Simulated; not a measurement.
Starting geometry of a relaxation of a model of amorphous Si$_{30}$B$_{6}$O$_{69}$, as a machine-learned potential (CHGNet) left it. It is a model cell: composition and starting density were chosen by hand, and all elements were melted together.

```yaml
crystal:
  lattice:
    - [11.40395, 0.00000, 0.00000]
    - [0.00000, 11.40395, 0.00000]
    - [0.00000, 0.00000, 11.40395]
  atoms:
    - { symbol: Si, position: [0.86314, 0.36817, 0.55245] }
    - { symbol: Si, position: [0.49360, 0.18287, 0.22424] }
    - { symbol: Si, position: [0.53841, 0.72593, 0.38140] }
    - { symbol: Si, position: [0.67001, 0.50762, 0.10312] }
    - { symbol: Si, position: [0.01694, 0.69714, 0.00179] }
    - { symbol: Si, position: [0.09273, 0.28916, 0.11226] }
    - { symbol: Si, position: [0.78164, 0.61705, 0.61548] }
    - { symbol: Si, position: [0.71402, 0.31168, 0.24081] }
    - { symbol: Si, position: [0.28584, 0.02017, 0.85759] }
    - { symbol: Si, position: [0.72625, 0.08393, 0.94936] }
    - { symbol: Si, position: [0.54493, 0.93387, 0.81862] }
    - { symbol: Si, position: [0.86072, 0.56047, 0.84564] }
    - { symbol: Si, position: [0.35119, 0.82242, 0.51183] }
    - { symbol: Si, position: [0.62767, 0.28338, 0.63887] }
    - { symbol: Si, position: [0.48739, 0.05301, 0.59830] }
    - { symbol: Si, position: [0.95017, 0.27149, 0.31644] }
    - { symbol: Si, position: [0.05621, 0.06497, 0.24575] }
    - { symbol: Si, position: [0.36775, 0.61228, 0.90378] }
    - { symbol: Si, position: [0.06296, 0.86505, 0.80620] }
    - { symbol: Si, position: [0.70767, 0.35409, 0.87916] }
    - { symbol: Si, position: [0.43566, 0.53874, 0.24293] }
    - { symbol: Si, position: [0.25738, 0.89202, 0.25377] }
    - { symbol: Si, position: [0.19617, 0.66461, 0.68318] }
    - { symbol: Si, position: [0.11933, 0.39221, 0.67619] }
    - { symbol: Si, position: [0.61999, 0.67096, 0.81547] }
    - { symbol: Si, position: [0.81659, 0.72574, 0.17360] }
    - { symbol: Si, position: [0.60961, 0.99181, 0.35505] }
    - { symbol: Si, position: [0.80208, 0.98756, 0.18899] }
    - { symbol: Si, position: [0.97884, 0.30532, 0.86864] }
    - { symbol: Si, position: [0.52212, 0.35558, 0.41100] }
    - { symbol: B, position: [0.76713, 0.69074, 0.40903] }
    - { symbol: B, position: [0.33023, 0.07768, 0.09660] }
    - { symbol: B, position: [0.24968, 0.72085, 0.06935] }
    - { symbol: B, position: [0.92624, 0.06196, 0.80964] }
    - { symbol: B, position: [0.28625, 0.19199, 0.66763] }
    - { symbol: B, position: [0.28395, 0.45385, 0.07021] }
    - { symbol: O, position: [0.35490, 0.71062, 0.01018] }
    - { symbol: O, position: [0.56651, 0.05044, 0.47505] }
    - { symbol: O, position: [0.65885, 0.35252, 0.36561] }
    - { symbol: O, position: [0.40533, 0.94474, 0.84378] }
    - { symbol: O, position: [0.45735, 0.67588, 0.27393] }
    - { symbol: O, position: [0.28376, 0.07663, 0.98750] }
    - { symbol: O, position: [0.81532, 0.71448, 0.51753] }
    - { symbol: O, position: [0.20569, 0.36256, 0.07138] }
    - { symbol: O, position: [0.83565, 0.70870, 0.31377] }
    - { symbol: O, position: [0.08697, 0.75083, 0.72260] }
    - { symbol: O, position: [0.94319, 0.00191, 0.18795] }
    - { symbol: O, position: [0.23172, 0.77791, 0.17235] }
    - { symbol: O, position: [0.91256, 0.35570, 0.42102] }
    - { symbol: O, position: [0.03163, 0.34867, 0.22736] }
    - { symbol: O, position: [0.98910, 0.97679, 0.75125] }
    - { symbol: O, position: [0.11907, 0.15176, 0.14816] }
    - { symbol: O, position: [0.38808, 0.17915, 0.12940] }
    - { symbol: O, position: [0.31460, 0.85045, 0.37560] }
    - { symbol: O, position: [0.96657, 0.58019, 0.93422] }
    - { symbol: O, position: [0.98520, 0.36656, 0.62769] }
    - { symbol: O, position: [0.63861, 0.36747, 0.75792] }
    - { symbol: O, position: [0.74767, 0.07087, 0.08771] }
    - { symbol: O, position: [0.31250, 0.50874, 0.17565] }
    - { symbol: O, position: [0.71910, 0.63999, 0.11389] }
    - { symbol: O, position: [0.25892, 0.12900, 0.76856] }
    - { symbol: O, position: [0.44856, 0.47045, 0.36829] }
    - { symbol: O, position: [0.94859, 0.70601, 0.12447] }
    - { symbol: O, position: [0.53874, 0.35614, 0.55180] }
    - { symbol: O, position: [0.85325, 0.40385, 0.85300] }
    - { symbol: O, position: [0.83225, 0.02544, 0.87339] }
    - { symbol: O, position: [0.60518, 0.25492, 0.16739] }
    - { symbol: O, position: [0.73861, 0.62133, 0.88378] }
    - { symbol: O, position: [0.21823, 0.29387, 0.64106] }
    - { symbol: O, position: [0.56303, 0.95343, 0.68080] }
    - { symbol: O, position: [0.08998, 0.37703, 0.81824] }
    - { symbol: O, position: [0.18568, 0.92025, 0.84814] }
    - { symbol: O, position: [0.28719, 0.64732, 0.79186] }
    - { symbol: O, position: [0.95600, 0.18104, 0.80310] }
    - { symbol: O, position: [0.88669, 0.60529, 0.71453] }
    - { symbol: O, position: [0.37777, 0.94594, 0.57416] }
    - { symbol: O, position: [0.37464, 0.15700, 0.59627] }
    - { symbol: O, position: [0.15492, 0.52930, 0.64761] }
    - { symbol: O, position: [0.60397, 0.02761, 0.90929] }
    - { symbol: O, position: [0.32891, 0.98296, 0.17068] }
    - { symbol: O, position: [0.57273, 0.15980, 0.67250] }
    - { symbol: O, position: [0.50274, 0.60175, 0.85698] }
    - { symbol: O, position: [0.74903, 0.00952, 0.32106] }
    - { symbol: O, position: [0.15427, 0.66592, 0.01859] }
    - { symbol: O, position: [0.46608, 0.73524, 0.50286] }
    - { symbol: O, position: [0.76650, 0.26957, 0.59294] }
    - { symbol: O, position: [0.65921, 0.44094, 0.97670] }
    - { symbol: O, position: [0.76964, 0.85587, 0.14399] }
    - { symbol: O, position: [0.82848, 0.22808, 0.25270] }
    - { symbol: O, position: [0.53742, 0.05085, 0.24763] }
    - { symbol: O, position: [0.76348, 0.42891, 0.17641] }
    - { symbol: O, position: [0.72877, 0.22414, 0.92248] }
    - { symbol: O, position: [0.45400, 0.24615, 0.34702] }
    - { symbol: O, position: [0.99268, 0.28930, 0.00798] }
    - { symbol: O, position: [0.01781, 0.15117, 0.35491] }
    - { symbol: O, position: [0.25413, 0.73695, 0.57498] }
    - { symbol: O, position: [0.60243, 0.80656, 0.85087] }
    - { symbol: O, position: [0.32993, 0.48651, 0.96329] }
    - { symbol: O, position: [0.65567, 0.64424, 0.40067] }
    - { symbol: O, position: [0.99443, 0.81381, 0.92236] }
    - { symbol: O, position: [0.58672, 0.85293, 0.34421] }
    - { symbol: O, position: [0.53795, 0.49944, 0.15205] }
    - { symbol: O, position: [0.13876, 0.96136, 0.29231] }
    - { symbol: O, position: [0.65598, 0.64661, 0.67825] }
    - { symbol: O, position: [0.78745, 0.48887, 0.55584] }
```

Level of theory: PBE, scalar-relativistic without spin-orbit coupling (plane waves to 420 eV, PAW). Sampling: the zone centre alone; Fermi-Dirac width 0.02 eV; no spin polarisation. The cell may change its volume, not its shape.

Bonds are counted up to Si-Si 2.60 Å, Si-B 2.28 Å, Si-O 2.00 Å, B-B 1.97 Å, B-O 1.64 Å, O-O 1.58 Å. Two cations that share two anions don't count as bonded, nor two that share one unless they lie closer than Si-Si 2.38 Å, Si-B 2.09 Å, B-B 1.80 Å.

Task: What does the relaxation do?

Result: The energy falls by 4 meV/atom in 17 steps, and the largest force component goes from 0.37 to 0.025 eV/Å. The calculation finished and met its thresholds. The volume changes by +3.5 %, to 1535.3 Å³ (the energy change holds a step of up to some meV/atom where a fresh plane-wave basis is taken at the new cell). Stress components of up to 1.3 GPa stay. Mean coordination at one set of cut-offs (metal atoms count anions alone where O, N, F or Cl are present): Si 4.03 to 4.03, B 3.00 to 3.00, O 2.01 to 2.01.

Task: Which 6 atoms move most, and how (Å, apart from the cell's own change and a common shift)?

Result: 
```json
[
 {"atom": "O79", "dx": "0.25", "dy": "0.04", "dz": "-0.23"},
 {"atom": "O66", "dx": "0.25", "dy": "0.06", "dz": "0.20"},
 {"atom": "O80", "dx": "-0.06", "dy": "0.19", "dz": "0.25"},
 {"atom": "O40", "dx": "0.15", "dy": "0.15", "dz": "0.23"},
 {"atom": "O81", "dx": "0.09", "dy": "-0.08", "dz": "-0.26"},
 {"atom": "O51", "dx": "0.20", "dy": "0.07", "dz": "0.16"}
]
```
